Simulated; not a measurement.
**A computed series for Na: thickness series**

Consider Na in the bcc (W type) structure (space group Im-3m, No. 229; a = 4.222 Å). Axes: x, y, z lie along the cube axes.

Free-standing slabs (1 atom(s) a layer) normal to [110] with 15 Å of vacuum; in-plane cell held at bulk.

Level of theory: r2SCAN, no SOC, earlier PAW set.

Notes on the quantities. excess energy per area of both faces: slab less bulk energy over the cell's area: twice a surface energy; uncertain by up to 0.09 J/m²; layer's space group: with vacuum.

```csv
change,thickness between the outermost nuclei,excess energy per area of both faces,layer's space group
1 layer,–,–,Cmmm (No. 65)
2 layers,2.94 Å,0.47 J/m²,Cmme (No. 67)
3 layers,5.86 Å,0.48 J/m²,Cmmm (No. 65)
4 layers,8.81 Å,0.47 J/m²,Cmme (No. 67)
5 layers,11.76 Å,0.5 J/m²,Cmmm (No. 65)
6 layers,14.65 Å,0.5 J/m²,Cmme (No. 67)
7 layers,17.66 Å,0.5 J/m²,Cmmm (No. 65)
```

Slab and bulk use different k-meshes, which limits the precision of the excess energy. No phonon test of stability was made.
